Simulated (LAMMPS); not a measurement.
Simulation of Al (fcc) with 10 % of Al sites Si, 864 atoms, at 300 K and 0 GPa, heated as the crystal.

Model: classical MD, pair style meam, file AlSiMgCuFe.meam (LAMMPS).

| frequency (THz) | spectral density (1/THz), total | spectral density (1/THz), Al | spectral density (1/THz), Si |
|---|---|---|---|
| 0.2190 | 0.0006 | 0.0005 | 0.0001 |
| 1.095 | 0.0095 | 0.0085 | 0.0011 |
| 1.972 | 0.0265 | 0.0237 | 0.0028 |
| 2.848 | 0.0527 | 0.0480 | 0.0047 |
| 3.725 | 0.0774 | 0.0715 | 0.0059 |
| 4.601 | 0.1182 | 0.1113 | 0.0069 |
| 5.478 | 0.1355 | 0.1287 | 0.0068 |
| 6.354 | 0.1263 | 0.1196 | 0.0067 |
| 7.230 | 0.0924 | 0.0860 | 0.0063 |
| 8.107 | 0.0778 | 0.0718 | 0.0060 |
| 8.983 | 0.0744 | 0.0689 | 0.0055 |
| 9.859 | 0.0753 | 0.0699 | 0.0054 |
| 10.74 | 0.0624 | 0.0575 | 0.0049 |
| 11.61 | 0.0493 | 0.0440 | 0.0053 |
| 12.49 | 0.0342 | 0.0289 | 0.0054 |
| 13.37 | 0.0239 | 0.0177 | 0.0062 |
| 14.24 | 0.0183 | 0.0114 | 0.0069 |
| 15.12 | 0.0132 | 0.0078 | 0.0054 |
| 15.99 | 0.0102 | 0.0057 | 0.0045 |
| 16.87 | 0.0072 | 0.0041 | 0.0031 |
| 17.75 | 0.0060 | 0.0034 | 0.0026 |
| 18.62 | 0.0050 | 0.0028 | 0.0022 |
| 19.50 | 0.0042 | 0.0024 | 0.0018 |
| 20.38 | 0.0038 | 0.0022 | 0.0017 |
| 21.25 | 0.0032 | 0.0018 | 0.0014 |
| 22.13 | 0.0030 | 0.0017 | 0.0014 |
| 23.01 | 0.0026 | 0.0014 | 0.0012 |
| 23.88 | 0.0024 | 0.0013 | 0.0011 |
| 24.76 | 0.0022 | 0.0012 | 0.0010 |
| 25.63 | 0.0020 | 0.0011 | 0.0009 |
| 26.51 | 0.0018 | 0.0010 | 0.0008 |
| 27.39 | 0.0016 | 0.0009 | 0.0007 |
| 28.26 | 0.0016 | 0.0009 | 0.0007 |
| 29.14 | 0.0014 | 0.0008 | 0.0006 |
| 30.02 | 0.0013 | 0.0007 | 0.0006 |
| 30.89 | 0.0012 | 0.0007 | 0.0005 |
| 31.77 | 0.0011 | 0.0006 | 0.0004 |
| 32.65 | 0.0010 | 0.0005 | 0.0004 |
| 33.52 | 0.0009 | 0.0005 | 0.0004 |
| 34.40 | 0.0008 | 0.0005 | 0.0003 |
| 35.27 | 0.0007 | 0.0004 | 0.0003 |
| 36.15 | 0.0006 | 0.0004 | 0.0003 |
| 37.03 | 0.0006 | 0.0004 | 0.0003 |
| 37.90 | 0.0006 | 0.0004 | 0.0002 |
| 38.78 | 0.0005 | 0.0003 | 0.0002 |
| 39.66 | 0.0005 | 0.0003 | 0.0002 |
| 40.53 | 0.0005 | 0.0003 | 0.0002 |
| 41.41 | 0.0004 | 0.0003 | 0.0001 |
| 42.29 | 0.0004 | 0.0002 | 0.0001 |
| 43.16 | 0.0003 | 0.0002 | 0.0001 |

Read from the full data:
- state found: crystal; no diffusion seen in 30 ps
- mean frequency of the velocity spectrum: 8.3 THz, raised by the weak, smooth tail above about 18 THz, which is no band of lattice vibrations

Caution: the random arrangement on this lattice is imposed, and need not be a phase that exists in equilibrium.
